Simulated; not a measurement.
Output of a run (abridged):

```
WARN basis.ecutwfc = 420 eV, the default
WARN dft: RAYON_NUM_THREADS=1 ignored (pool sized by the plan → 1); use --threads N
Pseudopotentials: kind: paw
Pseudopotential: Fe, paw, valence charge 16
Pseudopotential: Pt, paw, valence charge 18
Crystal: 8 atoms, lattice volume = 245.541 Å³
Basis set: ecut = 420 eV, 4843 PW (Γ), exchange–correlation on 40×54×320 points (8 copies of the dense FFT grid, shifted against one another)
Bands: 92, of which v1, the nominal top of the filled ones, is band 68 counted from 1 (67 counted from 0)
Symmetry: 4 space group operations
k-points: 30 of 88
Initial density: superposition of atomic densities (neutral atoms: chi_scale 0, normalization atom)
Starting moments: Σ|m| = 16 μB on 4 of 8 sites
Initial wavefunctions: pseudopotential atomic-orbital guess
Eigensolver: davidson
Functional: x = pbe(κ = 0.804, μ = 0.2195149727645171), c = pbe(β = 0.06672455060314922)
SCF iter   1: F=—  HF=-68020.553853 eV  |F-HF|=—  |Δ(HF+E_count)|=         —  Δρ=5.20e-2 (↑3.31e-2 ↓5.20e-2)  dr2=1.84e1  dr2_m=2.00e0  M=13.665 μB ∫|m|=13.896 μB  β_m=1.00  ethr=3.10e-3  p=-0.000 e·Å  D=-2.61e-6 V/Å  ΔV_dip=0.00 eV  [...]
Mixer restart at iter 1: flushing history
all-band conjugate gradients solve this SCF's bands
efield: sawtooth ramp at fractional position 0.9500 (placed from the atoms, in the widest stretch of the axis that holds none …
preconditioner: auto → LDOS
spin=Collinear: LDOS preconditioning applied to the charge; magnetization (m = ρ↑ − ρ↓) channel mixes plain (no charge-response kernel on spin).
SCF iter   2: F=—  HF=-68018.620767 eV  |F-HF|=—  |Δ(HF+E_count)|=    1.93e0  Δρ=1.74e-2 (↑1.42e-2 ↓1.74e-2)  dr2=3.78e0  dr2_m=5.45e-2  M=13.901 μB ∫|m|=14.404 μB  β_m=0.35  ethr=3.10e-3  p=0.011 e·Å  D=7.76e-3 V/Å  ΔV_dip=-0.18 eV  [...]
density mixer auto → msr1: a metal under ldos (density of states about μ 2.08 of a free-electron gas's, 58 screened modes)
SCF iter   3: F=—  HF=-68019.057571 eV  |F-HF|=—  |Δ(HF+E_count)|=   4.37e-1  Δρ=1.21e-2 (↑1.21e-2 ↓1.19e-2)  dr2=1.82e-1  dr2_m=2.61e-1  M=14.041 μB ∫|m|=14.655 μB  β_m=0.51  ethr=2.78e-3  p=0.027 e·Å  D=2.03e-2 V/Å  ΔV_dip=-0.48 eV  [...]
SCF iter   4: F=—  HF=-68019.677638 eV  |F-HF|=—  |Δ(HF+E_count)|=         —  Δρ=3.31e-3 (↑3.31e-3 ↓3.24e-3)  dr2=4.63e-2  dr2_m=1.27e-2  M=14.093 μB ∫|m|=14.681 μB  β_m=0.51  ethr=1.34e-4  p=0.042 e·Å  D=3.11e-2 V/Å  ΔV_dip=-0.73 eV  [...]
SCF iter   5: F=—  HF=-68019.741083 eV  |F-HF|=—  |Δ(HF+E_count)|=   6.34e-2  Δρ=2.14e-3 (↑2.14e-3 ↓1.78e-3)  dr2=1.78e-2  dr2_m=4.84e-3  M=14.039 μB ∫|m|=14.634 μB  β_m=0.75  ethr=3.40e-5  p=0.048 e·Å  D=3.51e-2 V/Å  ΔV_dip=-0.83 eV  [...]
SCF iter   6: F=—  HF=-68019.760769 eV  |F-HF|=—  |Δ(HF+E_count)|=   1.97e-2  Δρ=8.79e-4 (↑8.79e-4 ↓6.63e-4)  dr2=5.54e-3  dr2_m=3.69e-4  M=13.987 μB ∫|m|=14.597 μB  β_m=0.69  ethr=1.31e-5  p=0.054 e·Å  D=4.00e-2 V/Å  ΔV_dip=-0.94 eV  [...]
SCF iter   7: F=—  HF=-68019.761647 eV  |F-HF|=—  |Δ(HF+E_count)|=   8.78e-4  Δρ=3.84e-4 (↑2.62e-4 ↓3.84e-4)  dr2=6.42e-4  dr2_m=9.55e-5  M=13.962 μB ∫|m|=14.577 μB  β_m=0.64  ethr=4.07e-6  p=0.056 e·Å  D=4.12e-2 V/Å  ΔV_dip=-0.97 eV  [...]
SCF iter   8: F=—  HF=-68019.761585 eV  |F-HF|=—  |Δ(HF+E_count)|=   6.18e-5  Δρ=1.73e-4 (↑1.26e-4 ↓1.73e-4)  dr2=6.22e-5  dr2_m=3.24e-5  M=13.963 μB ∫|m|=14.576 μB  β_m=0.75  ethr=4.72e-7  p=0.056 e·Å  D=4.16e-2 V/Å  ΔV_dip=-0.98 eV  [...]
SCF iter   9: F=—  HF=-68019.761640 eV  |F-HF|=—  |Δ(HF+E_count)|=   5.48e-5  Δρ=1.02e-4 (↑5.15e-5 ↓1.02e-4)  dr2=4.17e-5  dr2_m=6.22e-6  M=13.964 μB ∫|m|=14.575 μB  β_m=0.75  ethr=4.57e-8  p=0.057 e·Å  D=4.18e-2 V/Å  ΔV_dip=-0.99 eV  [...]
SCF iter  10: F=—  HF=-68019.761652 eV  |F-HF|=—  |Δ(HF+E_count)|=   1.27e-5  Δρ=5.99e-5 (↑2.55e-5 ↓5.99e-5)  dr2=7.20e-6  dr2_m=2.50e-6  M=13.965 μB ∫|m|=14.575 μB  β_m=0.88  ethr=3.07e-8  p=0.057 e·Å  D=4.19e-2 V/Å  ΔV_dip=-0.99 eV  [...]
SCF iter  11: F=—  HF=-68019.761659 eV  |F-HF|=—  |Δ(HF+E_count)|=   6.94e-6  Δρ=3.15e-5 (↑2.51e-5 ↓3.15e-5)  dr2=4.34e-6  dr2_m=5.75e-7  M=13.965 μB ∫|m|=14.575 μB  β_m=0.91  ethr=5.30e-9  p=0.057 e·Å  D=4.19e-2 V/Å  ΔV_dip=-0.99 eV  [...]
SCF iter  12: F=—  HF=-68019.761662 eV  |F-HF|=—  |Δ(HF+E_count)|=   2.27e-6  Δρ=2.22e-5 (↑1.71e-5 ↓2.22e-5)  dr2=2.92e-6  dr2_m=1.09e-7  M=13.965 μB ∫|m|=14.575 μB  β_m=0.76  ethr=3.19e-9  p=0.057 e·Å  D=4.19e-2 V/Å  ΔV_dip=-0.99 eV  [...]
SCF iter  13: F=—  HF=-68019.761661 eV  |F-HF|=—  |Δ(HF+E_count)|=   4.74e-7  Δρ=5.52e-6 (↑3.95e-6 ↓5.52e-6)  dr2=1.02e-7  dr2_m=2.80e-8  M=13.966 μB ∫|m|=14.576 μB  β_m=0.83  ethr=2.14e-9  p=0.057 e·Å  D=4.19e-2 V/Å  ΔV_dip=-0.99 eV  [...]
SCF iter  14: F=—  HF=-68019.761661 eV  |F-HF|=—  |Δ(HF+E_count)|=   6.05e-8  Δρ=3.05e-6 (↑2.54e-6 ↓3.05e-6)  dr2=5.25e-8  dr2_m=3.99e-9  M=13.966 μB ∫|m|=14.576 μB  β_m=0.78  ethr=7.50e-11  p=0.057 e·Å  D=4.19e-2 V/Å  ΔV_dip=-0.99 eV  [...]
SCF iter  15: F=-68019.761661 eV  HF=-68019.761661 eV  |F-HF|=3.88e-8  |Δ(HF+E_count)|=   1.70e-9  Δρ=1.81e-6 (↑6.60e-7 ↓1.81e-6)  dr2=3.28e-8  dr2_m=1.79e-9  M=13.966 μB ∫|m|=14.576 μB  ethr=3.86e-11  p=0.057 e·Å  D=4.19e-2 V/Å  ΔV_dip=-0.99 eV  [...]
SCF 1 converged in 15 iterations: F = -68019.761661 eV  dr2 = 3.28e-8
SCF converged after 15 iterations
Magnetization: 13.9656 μB (74.9828 up, 61.0172 down)
Absolute magnetization: 14.5788 μB (∫|ρ↑−ρ↓|, with the PAW one-centre terms)
Spin contamination: 0.3646 ħ² per cell (⟨S²⟩ above its minimum at these occupations)
Per-site moments (μB) at R_I (Å): [(3.13460243764076, 1.1171509679479443), (3.0251984216267553, 1.1171509679479448), (3.006556083762216, 1.1171509679479443), (3.2039226941910153, 1.1171509679479443), (0.43089697736359617, 1.1171509679479443), [...]
Free energy (F): -68019.761661 eV
Harris-Foulkes:  -68019.761661 eV  (|F-HF|=3.88e-8)
Internal energy: -68019.518960 eV  (E = F + TS)
E sigma→0 (E₀):  -68019.640311 eV
Entropy (-TS):   -0.242701 eV (-30.338 meV/atom)
Fermi energy:    6.916125 eV
Dipole field:    D = 0.042002 V/Å  (p = 0.056995 e·Å, saw-weighted, corrected)
Work function:   Φ+ = 3.7934 eV   Φ− = 4.7825 eV
Levels:          The Fermi level and band energies are counted from a zero that moves with the ramp; work functions are not
--- Per-component energies (eV) ---
  E_band       = -3306.577397
  E_kinetic    = 3684.088887
  E_local      = -197562.340604  (includes V_loc(G=0)·N_el)
  E_nonlocal   = 1986.877206
  E_hartree    = 96402.447860
  E_xc         = -1361.695114
  E_vxc        = -1639.952739  (∫ρ·V_xc dr)
  E_paw        = -43469.637614  (= ΣΔE_a)
  E_vpaw       = -2580.347195  (= ΣTr[D̂ρ^β])
  E_aug_tail   = 0.000680  (compensation charges beyond the density's cutoff)
  E_efield     = 0.001197  (sawtooth field / dipole correction)
  E_vefield    = 0.231558  (∫n·V_field dr)
  E_ewald      = 72300.738542
  E_smearing   = -0.242701  (= −TS)
  E_closure    = -0.000000  (closes the sum)
  Σ components = -68019.761661   (vs F -68019.761661, Δ=0.00e0)
--- Forces (eV/Å), atoms counted from 1 ---
  atom   1  Fe     0.00000000    -0.00000000    -0.37187006
  atom   2  Fe     0.00000000     0.00000000     0.07802813
  atom   3  Fe     0.00000000     0.00000000     0.22536256
  atom   4  Fe     0.00000000    -0.00000000    -1.34369475
  atom   5  Pt     0.00000000     0.00000000     0.60141069
  atom   6  Pt     0.00000000    -0.00000000    -0.04452889
  atom   7  Pt     0.00000000    -0.00000000    -0.24797157
  atom   8  Pt     0.00000000     0.00000000     1.10323612
  max |Σ_I F_I| component: 2.78e-5 eV/Å
--- Band table (eV; the first three rows and the last of 60) ---
  k-point 0 ↑: bands = ["-91.7884", "-91.7810", "-91.6963", "-91.0139", "-82.2076", "-82.1816", "-82.0015", "-81.9781", "-48.3900", "-48.3278", "-48.3114", "-48.2237", "-48.1969", "-48.1478", "-48.1058", "-48.0098", "-47.9625", "-47.9419", [...]
  k-point 1 ↑: bands = ["-91.7884", "-91.7810", "-91.6962", "-91.0139", "-82.2076", "-82.1816", "-82.0015", "-81.9781", "-48.3901", "-48.3280", "-48.3114", "-48.2238", "-48.1973", "-48.1480", "-48.1057", "-48.0097", "-47.9632", "-47.9417", [...]
  k-point 2 ↑: bands = ["-91.7884", "-91.7810", "-91.6962", "-91.0138", "-82.2076", "-82.1816", "-82.0015", "-81.9781", "-48.3903", "-48.3286", "-48.3117", "-48.2240", "-48.1982", "-48.1484", "-48.1054", "-48.0096", "-47.9649", "-47.9413", [...]
  k-point 29 ↓: bands = ["-91.5287", "-91.5171", "-91.4460", "-90.7542", "-78.6205", "-78.5816", "-78.5309", "-78.5256", "-45.8036", "-45.7785", "-45.7543", "-45.7251", "-45.6249", "-45.6189", "-45.6000", "-45.5549", "-45.4867", "-45.0793", [...]
```

The structure:

```xyz
8
Lattice="2.7588 0.0000 0.0000 0.0000 3.7796 0.0000 0.0000 0.0000 23.5480" Properties=species:S:1:pos:R:3 pbc="T T T"
Fe     0.0000     0.0000     8.3640
Fe     0.0000     0.0000    11.0920
Fe     0.0000     0.0000    13.8200
Fe     0.0000     0.0000    16.5480
Pt     1.3794     1.8898     7.0000
Pt     1.3794     1.8898     9.7280
Pt     1.3794     1.8898    12.4560
Pt     1.3794     1.8898    15.1840
```
Moments meant for the start (each program seeds them in its own way; μB, in the order of the atoms Fe Fe Fe Fe Pt Pt Pt Pt): 4.0 4.0 4.0 4.0 0.0 0.0 0.0 0.0.

Q: Write an input that gives this output.

A: Other spellings and defaults could give the same log, and not every line can be read from it. The input that was run (DFT, PBE, plane waves, PAW files):

Input:
```yaml
crystal:
  lattice:
    - [2.75882600, 0.00000000, 0.00000000]
    - [0.00000000, 3.77959200, 0.00000000]
    - [0.00000000, 0.00000000, 23.54800000]
  atoms:
    - { symbol: Fe, position: [0.00000000, 0.00000000, 0.35518900], spin: 4.0 }
    - { symbol: Fe, position: [0.00000000, 0.00000000, 0.47103800], spin: 4.0 }
    - { symbol: Fe, position: [0.00000000, 0.00000000, 0.58688600], spin: 4.0 }
    - { symbol: Fe, position: [0.00000000, 0.00000000, 0.70273500], spin: 4.0 }
    - { symbol: Pt, position: [0.50000000, 0.50000000, 0.29726500] }
    - { symbol: Pt, position: [0.50000000, 0.50000000, 0.41311400] }
    - { symbol: Pt, position: [0.50000000, 0.50000000, 0.52896200] }
    - { symbol: Pt, position: [0.50000000, 0.50000000, 0.64481100] }
kpoints:
  mp_grid: { grid: [11, 8, 1] }
hamiltonian:
  xc: pbe
  pseudopotentials: { paw: { folder: ./paw }, kind: paw }
magnetization:
  spin_polarized: true
efield:
  axis: 3
  dipole_correction: true
scf:
  occupations: { method: fermi_dirac, width: 0.1 }
output:
  forces: true
  eigenvalues: true
```

The starting cell comes from a database of computed structures (which also holds hypothetical and non-ambient phases and stackings), without a prior relaxation at this level. The slab is cut from that crystal, and its faces are unrelaxed. Its lattice was rescaled in the plane by a random factor within 2.5 % of one. Spin-orbit coupling is off. The magnetic order is the one reached from the typed start; others were not searched systematically. Forces in this geometry exceed 1 eV/Å.

The program is a code for electronic structure.
